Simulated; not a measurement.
Start from AgI in the zinc blende structure (space group F-43m, No. 216; a = 6.628 Å).

(Cell as relaxed with PBE.)

Levels (PAW): PBE (420 eV, no spin-orbit coupling); r2SCAN (500 eV, no spin-orbit coupling).

Each level relaxes its own structure.

```csv
quantity,PBE,r2SCAN
volume per atom,36.40 Å³,35.55 Å³
lattice parameter a,662.8 pm,657.6 pm
band gap,1.34 eV,1.82 eV
gap character,direct at Γ,direct at Γ
electron mass,0.18 mₑ,0.20 mₑ
"hole mass (degenerate bands, along [100])","0.22, 0.79, 0.79 mₑ","0.26, 0.76, 0.76 mₑ"
```

PBE's volume per atom lies 0.85 Å³ above r2SCAN's (2.4 %); PBE's lattice parameter a lies 5.2 pm above r2SCAN's (0.8 %); PBE's band gap lies 0.48 eV below r2SCAN's; the two agree on the gap character. Neither level is exact; r2SCAN is the comparison here, not a measurement.

Spin-orbit coupling, missing from the scalar runs, can matter with I. Effective masses come from finite differences of ±0.01 Å⁻¹. No phonon test of stability was made.
